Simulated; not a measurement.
The parent structure is SrTiO3 in the cubic perovskite structure (space group Pm-3m, No. 221; a = 3.891 Å).

It is then changed as follows: a hydrostatic pressure of 100 GPa.

Levels (PAW): PBEsol (420 eV, no spin-orbit coupling); r2SCAN (500 eV, scalar-relativistic without spin-orbit coupling); HSE06 (420 eV, spin-orbit coupling left out).

One geometry, relaxed with PBEsol, under each level:

```json
[
 {"level": "PBEsol", "band gap": "2.18 eV", "lowest conduction level above the VBM at special points": "Γ 2.18 eV; X 2.55 eV; M 5.51 eV; R 6.61 eV", "pressure": "100.00 GPa"},
 {"level": "r2SCAN", "band gap": "[?]", "lowest conduction level above the VBM at special points": "[?]", "pressure": "[?]"},
 {"level": "HSE06", "band gap": "3.92 eV", "lowest conduction level above the VBM at special points": "Γ 3.92 eV; X 4.33 eV; M 7.50 eV", "pressure": "–"}
]
```

**Question.** Give the withheld r2SCAN results.

**Answer.** 
- r2SCAN, band gap: 2.78 eV
- r2SCAN, lowest conduction level above the VBM at special points: Γ 2.78 eV; X 3.13 eV; M 6.01 eV; R 7.13 eV
- r2SCAN, pressure: 108.45 GPa

Single points use the geometry relaxed with PBEsol. Their cutoffs differ, which shifts pressures a little. Load acts through the strain it causes; cell and atoms are relaxed under it. Stability against distortions was not tested. No other phases were tried under pressure. All final runs are without spin polarisation. Many cubic perovskites are stable only at high temperature; tilts and polar distortions were not tested.
